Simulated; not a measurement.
# N_P (zinc-blende GaP host)

These are PBE, PAW (plane waves to 420 eV) values and carry that method's errors. A supercell of 64 sites (2×2×2 repeats of a cell of 8 atoms) was used; the energies come from a 2×2×2 shifted sampling of its zone. Site at the start: the P site. Charged cells carry a point-charge image correction with potential alignment at far atoms. Dielectric constants: PBE linear response of the host. Host gap at this level: 1.57 eV. A cell of this size leaves errors of a few tenths of an eV. The semilocal functional narrows the gap, so deep levels can fall outside it. Spin–orbit coupling is left out. Each state is the lowest found from its start.

Formation energies E_f are given with the Fermi level at the valence-band maximum. Chemical conditions: Ga-rich (Δμ(P) = -0.86 eV, Δμ(N) = -0.88 eV, bounded by wurtzite GaN; only phases computed here count, gases as isolated molecules at 0 K); P-rich (Δμ(P) = 0.00 eV, Δμ(N) = -0.41 eV, bounded by P3N5 (C2/c); only phases computed here count, gases as isolated molecules at 0 K). Reference phases: N: N2 molecule in a box, P: black phosphorus.

Charges with a result: +1, 0, −1. Others weren't obtained, and one of them could lie lower, also by skipping a charge.

```csv
charge,moment (μB),largest move off a lattice site (Å),image correction with alignment (eV),"E_f, Ga-rich (eV)","E_f, P-rich (eV)"
+1*,quenched,0.30,–,–,–
0,not spin-polarised,0.29,0.00,1.26,1.66
−1†,0.9,0.31,0.19,–,–
```

* At this level the carrier isn't localised at the defect: at charge +1 holes occupy the valence band. Such a state is shallow or no state of the defect, and this cell gives it no level.

† Not settled in this cell, so no level is given: charge −1: level within 0.1 eV of a band edge or past it.

Starting moments that weren't kept: charge +1 began with 1 μB and ended with 0.0.
